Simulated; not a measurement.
**KTaO3: response to strain**

Start from KTaO$_{3}$ in the cubic perovskite structure (space group Pm-3m, No. 221; a = 3.985 Å). Axes: x, y, z lie along the cube axes.

Strains are applied to the cell and any free atomic positions relax; under biaxial strain the out-of-plane vector relaxes too.

Method: PBEsol, PAW, 420 eV (no SOC).

Notes on the quantities. pressure: mean of the normal stresses, compression positive.

```json
[
 {"variant": "base", "smallest direct gap": "2.75 eV", "band gap": "2.14 eV", "pressure": "0.00 GPa"},
 {"variant": "biaxial strain −3.00 %, plane normal [001], relaxed out of plane", "smallest direct gap": "2.75 eV", "band gap": "2.19 eV", "pressure": "12.05 GPa"},
 {"variant": "biaxial strain −2.40 %, plane normal [001], relaxed out of plane", "smallest direct gap": "2.75 eV", "band gap": "2.18 eV", "pressure": "9.30 GPa"},
 {"variant": "biaxial strain −1.20 %, plane normal [001], relaxed out of plane", "smallest direct gap": "2.76 eV", "band gap": "2.16 eV", "pressure": "4.33 GPa"},
 {"variant": "biaxial strain −0.60 %, plane normal [001], relaxed out of plane", "smallest direct gap": "2.75 eV", "band gap": "2.15 eV", "pressure": "2.09 GPa"}
]
```

With Ta present, leaving out spin-orbit coupling can change the band edges. Stability against distortions was not tested.
